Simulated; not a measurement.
A user runs the unnamed code on a (111) slab of Ni3Fe (cut from a parent of space group no. 221; 16 atoms in the cell) and asks whether the run is sound. The aim is a self-consistent single point with DFT, LDA (PW92), plane waves, PAW files made with PBE.

Cell that was meant: a = 5.1204 Å, b = 5.1204 Å, c = 22.1488 Å, α = 90.00°, β = 90.00°, γ = 60.00°.

Part of the input:

Unnamed-code input:
```yaml
    - { symbol: Ni, position: [0.83333300, 0.33333300, 0.63880700], spin: 2.0 }
    - { symbol: Ni, position: [0.33333300, 0.83333300, 0.63880700], spin: 2.0 }
kpoints:
  mp_grid: { grid: [1, 1, 1] }
hamiltonian:
  xc: lda
  pseudopotentials: { paw: { folder: ./paw }, kind: paw }
```

Log, with long lists cut:

```
   [... lines left out ...]
PAW frozen core: Ni, regenerated for the run's functional, and the local potential with it
Initial density: superposition of atomic densities (neutral atoms: chi_scale 0, normalization atom)
Starting moments: Σ|m| = 40 μB on 16 of 16 sites
Initial wavefunctions: pseudopotential atomic-orbital guess
Eigensolver: davidson
Functional: x = slater, c = lda
SCF iter   1: F=—  HF=-86931.040289 eV  |F-HF|=—  |Δ(HF+E_count)|=         —  Δρ=9.29e-2 (↑9.29e-2 ↓6.32e-2)  dr2=2.51e1  dr2_m=2.61e1  M=24.000 μB ∫|m|=24.750 μB  β_m=0.30  ethr=3.10e-3  ⟨swp⟩=8.0  Hψ=1835  notcnv=0  defer=33
Mixer restart at iter 1: flushing history
all-band conjugate gradients solve this SCF's bands
preconditioner: auto → Resta (q_TF=auto, 2.475 Å⁻¹)
   [... lines left out ...]
SCF iter  44: F=-86937.445738 eV  HF=-86937.445739 eV  |F-HF|=1.50e-6  |Δ(HF+E_count)|=   1.33e-7  S|Δr|=    0.00e0  Δρ=1.06e-5 (↑1.71e-6 ↓1.06e-5)  dr2=1.55e-6  dr2_m=1.07e-7  M=23.388 μB ∫|m|=23.473 μB  β_m=1.00  ethr=1.77e-12  ⟨swp⟩=3.0  Hψ=724  [...]
SCF iter  45: F=-86937.445739 eV  HF=-86937.445739 eV  |F-HF|=2.72e-9  |Δ(HF+E_count)|=   3.54e-8  S|Δr|=    0.00e0  Δρ=7.28e-7 (↑1.41e-7 ↓7.28e-7)  dr2=3.04e-9  dr2_m=5.03e-10  M=23.388 μB ∫|m|=23.473 μB  ethr=1.77e-12  ⟨swp⟩=2.5  Hψ=1151  notcnv=0
SCF 1 converged in 45 iterations: F = -86937.445739 eV  dr2 = 3.04e-9
Stability not checked (fill_not_monotonic)
an eigenvalue changed by more than its tolerance at an iteration that met the thresholds in force, so the SCF went on 2 times, its first undamped step at …
Magnetization: 23.3884 μB (151.6942 up, 128.3058 down)
Absolute magnetization: 23.4734 μB (∫|ρ↑−ρ↓|, with the PAW one-centre terms)
Spin contamination: 0.2116 ħ² per cell (⟨S²⟩ above its minimum at these occupations)
   [... lines left out ...]
Free energy (F): -86937.445739 eV
Fermi energy:    2.709230 eV
   [... lines left out ...]
  atom  16  Ni     0.00000001     0.18619379    -0.92650958
--- Stress (GPa, compression-positive) ---
       -5.620863       0.000000      -0.000000
        0.000000      -5.620863       0.000000
       -0.000000       0.000000      -5.748763
  P = ⅓ Tr σ = -5.6635 GPa (-56.635 kbar)
  The stress holds the Pulay correction. Without it, at fixed plane waves, as pw.x and ABINIT print it: P = -5.6946 GPa
```

Can these results be used? Check the input.

The run is not sound. The fault is a single k-point for a small metallic cell. One k-point cannot sample the Fermi surface of a small cell. To fix it, use a converged k-point mesh. The run converged in 45 iterations without an error; against the sound input the free energy rises by 920 meV/atom, the largest force goes from 0.975 to 0.945 eV/Å and the size of the net moment goes from 1.23 to 1.46 μB/atom.

An input that runs soundly differs in these lines (not the only fix; some lines may just follow from the change or write a value another way):
```diff
-  mp_grid: { grid: [1, 1, 1] }
+  mp_grid: { grid: [7, 7, 1] }
```

With that input, the run converged in 28 iterations: free energy E − TS (on the zero of these files) -86952.1590 eV; Fermi level (on the code's own zero) 2.86 eV; pressure averaged over the cell with its vacuum -9.64 GPa; largest force (vector length) 0.975 eV/Å; size of the cell's spin moment 19.62 μB (DFT, LDA (PW92), plane waves, PAW files made with PBE).

On the sound input: the starting cell has typed, rounded lattice constants, without a prior relaxation at this level. The slab is cut from that crystal, and its faces are unrelaxed. Its lattice was rescaled in the plane by a random factor within 2.5 % of one. The magnetic order is the one reached from the typed start; others were not searched systematically.

These are the values that this program gave, and no reference: magnetic slabs can end in a higher state.
